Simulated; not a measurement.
A structure of AlN-ML on MoS2 (MoS2 trigonal-prismatic (1H); facing Al atop S, held by symmetry; AlN-ML a predicted or substrate-bound sheet, here free; layers strained to one cell) off equilibrium:

```xyz
5
Lattice="3.1540 0.0000 0.0000 -1.5770 2.7314 0.0000 0.0000 0.0000 24.4700" Properties=species:S:1:pos:R:3 pbc="T T T"
S      1.5770     0.9105     9.0000
Mo     0.0000     1.8210    10.5600
S      1.5770     0.9105    12.1200
Al     1.5770     0.9105    15.4700
N      0.0000     0.0000    15.4700
```

Computed with PBE+D3(BJ) (plane waves to 420 eV, PAW). No spin–orbit coupling; the runs are not spin-polarised. Its k-point mesh 12×12×1, Fermi–Dirac width 0.01 eV. A dipole correction is on.

### Question
What forces act on the atoms (eV/Å, in the order given)?

### Answer
```
atom     Fx     Fy      Fz
----  -----  -----  ------
S1    0.000  0.000  -0.143
Mo2   0.000  0.000   0.076
S3    0.000  0.000   0.235
Al4   0.000  0.000  -0.233
N5    0.000  0.000   0.066
```
